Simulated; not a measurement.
# WS2 (P-3m1, No. 164, 12 atoms in the cell; start mp-1028441; a measured phase of this formula has another space group)

Level of theory: PBEsol (PAW).

Run with plane-wave cutoff 520 eV, 12×12×1 k mesh (along the axes of the cell as run), Fermi–Dirac smearing 0.01 eV, no spin polarisation, scalar-relativistic PAW data made under PBE.

Cell (relaxed at this level):

```xyz
12
Lattice="3.1460 0.0000 0.0000 -1.5730 2.7245 0.0000 0.0000 0.0000 34.5924" Properties=species:S:1:pos:R:3 pbc="T T T"
W      1.5730     0.9082    14.1205
W      0.0000     1.8163    20.4719
W      1.5730     0.9082    26.8175
W      0.0000     1.8163     7.7749
S      1.5730     0.9082     6.2084
S      0.0000     1.8163    28.3840
S      1.5730     0.9082    18.9043
S      0.0000     1.8163    15.6881
S      0.0000     1.8163    12.5529
S      1.5730     0.9082    22.0395
S      0.0000     1.8163    25.2497
S      1.5730     0.9082     9.3427
```

```yaml
band_gap: 1.24 eV
smallest_direct_gap_on_the_k_points_sampled: 1.88 eV
direct gap at Γ: 2.52 eV
```

Note: the cell holds a film of four S–W–S layers with a wide vacuum between it and its periodic images, so the gaps are those of a four-layer film and not of bulk WS2. The level has no dispersion term, so the spacing of the layers within the film is uncertain.

Spin–orbit coupling is not included.

The computed numbers hold no vibrational or temperature effects.

The result took about 110 core-seconds (a rough figure).

A start named mp-… is a Materials Project structure, which need not be a measured phase.
